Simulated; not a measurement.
Worked example: self-consistent single point of YAlCo4 (P-6m2, 6 atoms in the cell) in the unnamed code.

Computed with PBEsol, PAW files made with PBE (plane waves; the unnamed code).

```
YAlCo4
1.0
    5.04586     0.00000     0.00000
   -2.52293     4.36984     0.00000
    0.00000     0.00000     3.87133
Y Al Co
1 1 4
Direct
  0.66667   0.33333   0.00000
  0.00000   0.00000   0.00000
  0.33333   0.66667   0.00000
  0.65987   0.82993   0.50000
  0.17007   0.34013   0.50000
  0.17007   0.82993   0.50000
```
Moments meant for the start (each program seeds them in its own way; μB, in the order of the atoms Y Al Co Co Co Co): 0.0 0.0 3.0 3.0 3.0 3.0.

Reference input (self-consistent single point, DFT, LDA (PW92), plane waves, PAW files made with PBE): basis.ecutwfc = 420 eV; kpoints.mp_grid.grid = 5 5 6; hamiltonian.xc = lda; hamiltonian.pseudopotentials = {kind: paw} (the program's default PAW files); magnetization.spin_polarized = true; scf.occupations.method = gaussian; scf.occupations.width = 0.05 eV. This run's input differs from it in these lines:

Unnamed-code input:
```diff
@@ -18,3 +18,3 @@
 hamiltonian:
-  xc: lda
+  xc: pbesol
   pseudopotentials: { paw: { folder: ./paw }, kind: paw }
```

Output (repeated stretches shortened):

```
SCF iter   1: F=—  HF=-24696.047917 eV  |F-HF|=—  |Δ(HF+E_count)|=         —  Δρ=1.89e-1 (↑1.89e-1 ↓5.85e-2)  dr2=1.37e1  dr2_m=1.10e1  M=5.886 μB ∫|m|=6.936 μB  β_m=0.30  ethr=3.10e-3  ⟨swp⟩=6.0  Hψ=7942  notcnv=0  defer=2
Mixer restart at iter 1: flushing history
all-band conjugate gradients solve this SCF's bands
preconditioner: auto → Kerker (q_TF=auto, 2.710 Å⁻¹)
   [... lines left out ...]
SCF iter  15: F=—  HF=-24693.053886 eV  |F-HF|=—  |Δ(HF+E_count)|=   1.05e-9  Δρ=3.06e-6 (↑6.32e-7 ↓3.06e-6)  dr2=9.17e-9  dr2_m=1.42e-9  M=4.591 μB ∫|m|=5.810 μB  β_m=0.86  ethr=3.99e-11  ⟨swp⟩=1.1  Hψ=2282  notcnv=0  defer=307
SCF iter  16: F=-24693.053886 eV  HF=-24693.053886 eV  |F-HF|=3.21e-9  |Δ(HF+E_count)|=  1.82e-11  Δρ=1.70e-6 (↑4.32e-7 ↓1.70e-6)  dr2=3.60e-9  dr2_m=3.36e-10  M=4.591 μB ∫|m|=5.810 μB  ethr=1.12e-11  ⟨swp⟩=7.2  Hψ=8633  notcnv=0
SCF 1 converged in 16 iterations: F = -24693.053886 eV  dr2 = 3.60e-9
Magnetization: 4.5913 μB (43.2957 up, 38.7043 down)
Absolute magnetization: 5.8121 μB (∫|ρ↑−ρ↓|, with the PAW one-centre terms)
Spin contamination: 0.2214 ħ² per cell (⟨S²⟩ above its minimum at these occupations)
Per-site moments (μB) at R_I (Å): [(-0.15129794437329566, 1.2017068172917154), (-0.03406963004835732, 1.0067005740361126), (1.4855063326847404, 0.9919609911650207), (1.227320137529259, 0.9919609911650209), (1.2273201375292604, 0.9919609911650209), [...]
Free energy (F): -24693.053886 eV
Internal energy: -24693.042647 eV  (E = F + TS)
E sigma→0 (E₀):  -24693.048267 eV
Entropy (-TS):   -0.011239 eV (-1.873 meV/atom)
Fermi energy:    14.336708 eV
--- Forces (eV/Å), atoms counted from 1 ---
  atom   1  Y     -0.00000000    -0.00000000     0.00000000
   [... lines left out ...]
  atom   6  Co     0.06079322    -0.03509898     0.00000000
--- Stress (GPa, compression-positive) ---
       -5.552144      -0.000000       0.000000
       -0.000000      -5.552144       0.000000
        0.000000       0.000000      -5.075312
  P = ⅓ Tr σ = -5.3932 GPa (-53.932 kbar)
  The stress holds the Pulay correction. Without it, at fixed plane waves, as pw.x and ABINIT print it: P = -5.4640 GPa
```

The run converged in 16 iterations. Against the reference run the pressure goes from -11.37 to -5.39 GPa, the largest force goes from 0.195 to 0.070 eV/Å and the size of the net moment goes from 0.67 to 0.77 μB/atom.

The starting cell comes from a database of computed structures (which also holds hypothetical and non-ambient phases and stackings), without a prior relaxation at this level. The magnetic order is the one reached from the typed start; others were not searched systematically. With a pressure of about -5 GPa the cell is away from its equilibrium volume at this level. The unnamed code's pressure includes its estimate of the finite-basis (Pulay) stress.
